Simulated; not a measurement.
Cell and atoms of partly ordered Al45N45 on wurtzite GaN (0001): Atoms 1 to 120 are the crystal's; the lateral cell is the crystal's, and c was relaxed. No test for moments was run.

```
CELL_PARAMETERS angstrom
      9.65543     0.00000     0.00000
      0.00000    11.14913     0.00000
      0.00000     0.00000    23.08370
ATOMIC_POSITIONS crystal
  Ga 0.00031 0.16434 0.02826
  Ga 0.16608 0.41316 0.02915
  Ga 0.00025 0.66412 0.02980
  Ga 0.16651 0.91485 0.02950
  Ga 0.33172 0.16454 0.02919
  Ga 0.49919 0.41395 0.03034
  Ga 0.33327 0.66425 0.02979
  Ga 0.49950 0.91488 0.02974
  Ga 0.66673 0.16361 0.02920
  Ga 0.83287 0.41397 0.03003
  Ga 0.66642 0.66431 0.03015
  Ga 0.83386 0.91485 0.02940
  Ga 0.16653 0.08047 0.14240
  Ga 0.00024 0.33016 0.14252
  Ga 0.16688 0.58004 0.14299
  Ga 0.00045 0.83034 0.14284
  Ga 0.50005 0.08070 0.14268
  Ga 0.33312 0.33038 0.14271
  Ga 0.50028 0.58054 0.14315
  Ga 0.33341 0.83039 0.14285
  Ga 0.83390 0.08067 0.14259
  Ga 0.66690 0.33021 0.14300
  Ga 0.83374 0.58038 0.14313
  Ga 0.66721 0.83068 0.14275
  Ga 0.00077 0.16476 0.25605
  Ga 0.16705 0.41447 0.25640
  Ga 0.00089 0.66454 0.25656
  Ga 0.16750 0.91467 0.25615
  Ga 0.33349 0.16474 0.25583
  Ga 0.50029 0.41472 0.25601
  Ga 0.33385 0.66461 0.25641
  Ga 0.50091 0.91423 0.25585
  Ga 0.66745 0.16455 0.25607
  Ga 0.83461 0.41459 0.25615
  Ga 0.66777 0.66459 0.25641
  Ga 0.83432 0.91456 0.25609
  Ga 0.16732 0.08071 0.36954
  Ga 0.00114 0.33030 0.37032
  Ga 0.16798 0.58026 0.37018
  Ga 0.00176 0.83063 0.36976
  Ga 0.49994 0.08003 0.36821
  Ga 0.33413 0.33080 0.36963
  Ga 0.50121 0.58105 0.36955
  Ga 0.33504 0.83063 0.36967
  Ga 0.83503 0.08058 0.36915
  Ga 0.66784 0.33217 0.36857
  Ga 0.83515 0.58018 0.37019
  Ga 0.66855 0.83054 0.36959
  Ga 0.00157 0.16319 0.48432
  Ga 0.16797 0.41423 0.48478
  Ga 0.00274 0.66474 0.48406
  Ga 0.16954 0.91510 0.48345
  Ga 0.33389 0.16468 0.48270
  Ga 0.50090 0.41621 0.48266
  Ga 0.33517 0.66501 0.48346
  Ga 0.50338 0.91531 0.48272
  Ga 0.66480 0.16695 0.47828
  Ga 0.83507 0.41370 0.48437
  Ga 0.66925 0.66423 0.48331
  Ga 0.83696 0.91532 0.48302
  N  0.16659 0.07970 0.00096
  N  0.99760 0.33232 0.00093
  N  0.16662 0.58049 0.00072
  N  0.00005 0.82995 0.00142
  N  0.49922 0.08134 0.00110
  N  0.33427 0.33172 0.00168
  N  0.50003 0.58044 0.00159
  N  0.33329 0.83051 0.00131
  N  0.83278 0.08075 0.99973
  N  0.66585 0.33102 0.00169
  N  0.83316 0.58073 0.00141
  N  0.66652 0.83064 0.00193
  N  0.99997 0.16390 0.11438
  N  0.16660 0.41390 0.11486
  N  0.00032 0.66353 0.11519
  N  0.16689 0.91350 0.11517
  N  0.33338 0.16389 0.11505
  N  0.50032 0.41398 0.11570
  N  0.33347 0.66361 0.11519
  N  0.50017 0.91386 0.11520
  N  0.66697 0.16374 0.11489
  N  0.83315 0.41400 0.11543
  N  0.66702 0.66377 0.11540
  N  0.83386 0.91398 0.11497
  N  0.16698 0.08108 0.22820
  N  0.00078 0.33112 0.22823
  N  0.16731 0.58107 0.22865
  N  0.00084 0.83095 0.22855
  N  0.50058 0.08118 0.22842
  N  0.33360 0.33140 0.22837
  N  0.50075 0.58157 0.22870
  N  0.33396 0.83101 0.22845
  N  0.83409 0.08118 0.22834
  N  0.66740 0.33127 0.22865
  N  0.83427 0.58127 0.22868
  N  0.66774 0.83103 0.22838
  N  0.00111 0.16434 0.34173
  N  0.16722 0.41391 0.34215
  N  0.00138 0.66392 0.34233
  N  0.16825 0.91403 0.34193
  N  0.33354 0.16433 0.34143
  N  0.50039 0.41458 0.34157
  N  0.33420 0.66405 0.34208
  N  0.50168 0.91313 0.34142
  N  0.66772 0.16431 0.34182
  N  0.83548 0.41422 0.34179
  N  0.66857 0.66381 0.34218
  N  0.83495 0.91388 0.34180
  N  0.16710 0.08127 0.45520
  N  0.00135 0.33023 0.45651
  N  0.16876 0.58081 0.45586
  N  0.00268 0.83151 0.45548
  N  0.49915 0.08027 0.45328
  N  0.33452 0.33173 0.45525
  N  0.50189 0.58255 0.45515
  N  0.33650 0.83162 0.45556
  N  0.83474 0.08160 0.45489
  N  0.66792 0.33460 0.45382
  N  0.83595 0.58026 0.45623
  N  0.66995 0.83117 0.45558
  Al 0.16684 0.24634 0.59834
  Al 0.49773 0.57583 0.70368
  Al 0.49089 0.25166 0.81161
  Al 0.83115 0.58163 0.91956
  Al 0.33272 0.49836 0.59485
  Al 0.67423 0.00655 0.58881
  Al 0.33917 0.99922 0.59436
  Al 0.49964 0.58026 0.91941
  Al 0.00237 0.49614 0.59864
  Al 0.49156 0.09895 0.70481
  Al 0.83296 0.75139 0.81244
  Al 0.83069 0.23949 0.59095
  Al 0.32990 0.99566 0.81110
  Al 0.66819 0.49588 0.59489
  Al 0.00126 0.83211 0.91903
  Al 0.80025 0.22473 0.81578
  Al 0.32080 0.33500 0.70451
  Al 0.66436 0.33273 0.91987
  Al 0.83883 0.57619 0.70308
  Al 0.16967 0.58172 0.91863
  Al 0.33811 0.83301 0.70424
  Al 0.99763 0.99709 0.81065
  Al 0.66762 0.49732 0.81215
  Al 0.16578 0.08518 0.91659
  Al 0.00617 0.83208 0.70255
  Al 0.17052 0.75444 0.81073
  Al 0.83671 0.74768 0.59425
  Al 0.17961 0.08256 0.70535
  Al 0.66486 0.99704 0.81135
  Al 0.00788 0.99324 0.59874
  Al 0.33763 0.49767 0.81097
  Al 0.49454 0.25144 0.59245
  Al 0.33314 0.83233 0.91892
  Al 0.32693 0.32880 0.91841
  Al 0.16477 0.58402 0.70282
  Al 0.66828 0.79555 0.70835
  Al 0.49883 0.74531 0.81314
  Al 0.83403 0.07708 0.91641
  Al 0.00270 0.53294 0.81399
  Al 0.50445 0.74743 0.59382
  Al 0.66498 0.83100 0.91985
  Al 0.16997 0.74842 0.59509
  Al 0.00412 0.32871 0.91763
  Al 0.49736 0.08024 0.91856
  Al 0.65042 0.33061 0.70447
  N  0.66778 0.49455 0.67869
  N  0.00190 0.51559 0.67814
  N  0.49732 0.08486 0.78595
  N  0.50883 0.91608 0.57079
  N  0.83402 0.74881 0.67746
  N  0.34030 0.82741 0.78640
  N  0.68105 0.08823 0.66745
  N  0.67035 0.66324 0.57008
  N  0.50004 0.74644 0.89476
  N  0.33424 0.49731 0.89307
  N  0.66638 0.49813 0.89406
  N  0.17228 0.58384 0.78613
  N  0.33328 0.99740 0.89352
  N  0.18167 0.23659 0.67799
  N  0.00140 0.99549 0.89416
  N  0.66170 0.99552 0.89422
  N  0.50242 0.74367 0.67740
  N  0.83245 0.74814 0.89423
  N  0.83166 0.25085 0.89365
  N  0.49862 0.24929 0.89335
  N  0.16711 0.74806 0.89328
  N  0.17423 0.75126 0.67832
  N  0.99732 0.82539 0.78523
  N  0.83082 0.58295 0.78626
  N  0.17351 0.91436 0.56944
  N  0.66410 0.82949 0.78602
  N  0.82967 0.07353 0.79341
  N  0.50008 0.41756 0.56917
  N  0.99961 0.49924 0.89212
  N  0.16535 0.24913 0.89876
  N  0.33352 0.16402 0.56812
  N  0.00005 0.16058 0.57235
  N  0.83724 0.91607 0.57082
  N  0.66029 0.16940 0.56208
  N  0.33667 0.66552 0.56996
  N  0.00277 0.66554 0.56970
  N  0.74871 0.18937 0.66729
  N  0.50398 0.58049 0.78604
  N  0.16417 0.04732 0.78115
  N  0.16762 0.41350 0.57097
  N  0.83444 0.40920 0.57268
  N  0.66718 0.33059 0.78573
  N  0.34914 0.99588 0.67681
  N  0.33080 0.50075 0.67856
  N  0.48567 0.26057 0.67684
```

Level of theory: PBE, scalar-relativistic without spin-orbit coupling (plane waves to 420 eV, PAW).

The film was packed at random, melted and quenched on the CHGNet potential while the crystal's atoms were held, annealed with the faces free, and all was then relaxed with DFT. N atoms were pushed apart under 1.9 Å during the dynamics, to hinder bonds among them. The hot cell started wider than the set density and was brought back towards it in steps. It is the lowest in DFT energy of 8 quenches. It is a model cell: composition and starting density were chosen by hand. No dispersion term was used.

Neighbours within Ga-Ga 2.68 Å, Ga-N 2.22 Å, Ga-Al 2.67 Å, N-N 1.70 Å, N-Al 2.20 Å, Al-Al 2.66 Å count as bonded. Two cations that share two anions don't count as bonded, nor two that share one unless they lie closer than Ga-Ga 2.61 Å, Ga-Al 2.60 Å, Al-Al 2.59 Å.

Question: Which bonds join crystal and film, and how many per nm² of interface (two interfaces a cell)?

Answer: Ga-N: 12 (5.6 per nm²), N-Al: 12 (5.6 per nm²).

Question: Give the coordination and bond lengths of the film's atoms.

Answer: 
```json
{
 "Mean coordination of N": "3.84 (7 with 3, 38 with 4)",
 "Mean coordination of Al by anions": "3.80 (9 with 3, 36 with 4)",
 "Mean N-Al bond": "1.929 Å (spread 0.047 Å)",
 "Mean N-N bond": "1.303 Å (spread 0.000 Å)",
 "Bond angle at N": "mean 109.8°, spread 4.2°",
 "Bond angle at Al": "mean 109.7°, spread 5.2°"
}
```
